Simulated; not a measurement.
Start of a relaxation of (GaN)4/(ZnO)4 wurtzite (10-10) superlattice on ZnO:

```yaml
crystal:
  lattice:
    - [3.27949, 0.00000, 0.00000]
    - [0.00000, 5.29381, 0.00000]
    - [0.00000, 0.00000, 22.34266]
  atoms:
    - { symbol: Ga, position: [0.00000, 0.00000, 0.00000] }
    - { symbol: N, position: [0.00000, 0.37600, 0.00000] }
    - { symbol: Ga, position: [0.50000, 0.50000, 0.04096] }
    - { symbol: N, position: [0.50000, 0.87600, 0.04096] }
    - { symbol: Ga, position: [0.50000, 0.00000, 0.12288] }
    - { symbol: N, position: [0.50000, 0.37600, 0.12288] }
    - { symbol: Ga, position: [0.00000, 0.50000, 0.16384] }
    - { symbol: N, position: [0.00000, 0.87600, 0.16384] }
    - { symbol: Ga, position: [0.00000, 0.00000, 0.24577] }
    - { symbol: N, position: [0.00000, 0.37600, 0.24577] }
    - { symbol: Ga, position: [0.50000, 0.50000, 0.28673] }
    - { symbol: N, position: [0.50000, 0.87600, 0.28673] }
    - { symbol: Ga, position: [0.50000, 0.00000, 0.36865] }
    - { symbol: N, position: [0.50000, 0.37600, 0.36865] }
    - { symbol: Ga, position: [0.00000, 0.50000, 0.40961] }
    - { symbol: N, position: [0.00000, 0.87600, 0.40961] }
    - { symbol: Zn, position: [0.00000, 0.00000, 0.49295] }
    - { symbol: O, position: [0.00000, 0.37600, 0.49295] }
    - { symbol: Zn, position: [0.50000, 0.50000, 0.53532] }
    - { symbol: O, position: [0.50000, 0.87600, 0.53532] }
    - { symbol: Zn, position: [0.50000, 0.00000, 0.62006] }
    - { symbol: O, position: [0.50000, 0.37600, 0.62006] }
    - { symbol: Zn, position: [0.00000, 0.50000, 0.66243] }
    - { symbol: O, position: [0.00000, 0.87600, 0.66243] }
    - { symbol: Zn, position: [0.00000, 0.00000, 0.74718] }
    - { symbol: O, position: [0.00000, 0.37600, 0.74718] }
    - { symbol: Zn, position: [0.50000, 0.50000, 0.78955] }
    - { symbol: O, position: [0.50000, 0.87600, 0.78955] }
    - { symbol: Zn, position: [0.50000, 0.00000, 0.87429] }
    - { symbol: O, position: [0.50000, 0.37600, 0.87429] }
    - { symbol: Zn, position: [0.00000, 0.50000, 0.91667] }
    - { symbol: O, position: [0.00000, 0.87600, 0.91667] }
```

Computed with PBE (plane waves to 420 eV, PAW). No spin–orbit coupling. Its k-point mesh 7×5×1, Fermi–Dirac width 0.01 eV.

Held fixed: cell quantities a, b, angles; free forces relaxed under 0.02 eV/Å.

Q: What does it relax into, and how much energy is released?

A: The energy falls by 0.228 eV, and the end has space group Pmc2_1, which the start had and the run cannot lower.

```yaml
crystal:
  lattice:
    - [3.27949, 0.00000, 0.00000]
    - [0.00000, 5.29381, 0.00000]
    - [0.00000, 0.00000, 22.41735]
  atoms:
    - { symbol: Ga, position: [0.00000, 0.99854, 0.00137] }
    - { symbol: N, position: [0.00000, 0.36656, 0.00190] }
    - { symbol: Ga, position: [0.50000, 0.49001, 0.04042] }
    - { symbol: N, position: [0.50000, 0.86640, 0.03903] }
    - { symbol: Ga, position: [0.50000, 0.99146, 0.12274] }
    - { symbol: N, position: [0.50000, 0.36706, 0.12399] }
    - { symbol: Ga, position: [0.00000, 0.49044, 0.16382] }
    - { symbol: N, position: [0.00000, 0.86678, 0.16259] }
    - { symbol: Ga, position: [0.00000, 0.99044, 0.24579] }
    - { symbol: N, position: [0.00000, 0.36678, 0.24702] }
    - { symbol: Ga, position: [0.50000, 0.49146, 0.28687] }
    - { symbol: N, position: [0.50000, 0.86706, 0.28562] }
    - { symbol: Ga, position: [0.50000, 0.99001, 0.36919] }
    - { symbol: N, position: [0.50000, 0.36640, 0.37058] }
    - { symbol: Ga, position: [0.00000, 0.49854, 0.40824] }
    - { symbol: N, position: [0.00000, 0.86656, 0.40771] }
    - { symbol: Zn, position: [0.00000, 0.99438, 0.49115] }
    - { symbol: O, position: [0.00000, 0.38604, 0.49113] }
    - { symbol: Zn, position: [0.50000, 0.50892, 0.53542] }
    - { symbol: O, position: [0.50000, 0.88734, 0.53694] }
    - { symbol: Zn, position: [0.50000, 0.00829, 0.62066] }
    - { symbol: O, position: [0.50000, 0.38811, 0.61932] }
    - { symbol: Zn, position: [0.00000, 0.50942, 0.66206] }
    - { symbol: O, position: [0.00000, 0.88824, 0.66331] }
    - { symbol: Zn, position: [0.00000, 0.00942, 0.74755] }
    - { symbol: O, position: [0.00000, 0.38824, 0.74630] }
    - { symbol: Zn, position: [0.50000, 0.50829, 0.78895] }
    - { symbol: O, position: [0.50000, 0.88811, 0.79029] }
    - { symbol: Zn, position: [0.50000, 0.00892, 0.87419] }
    - { symbol: O, position: [0.50000, 0.38734, 0.87267] }
    - { symbol: Zn, position: [0.00000, 0.49438, 0.91846] }
    - { symbol: O, position: [0.00000, 0.88604, 0.91848] }
```
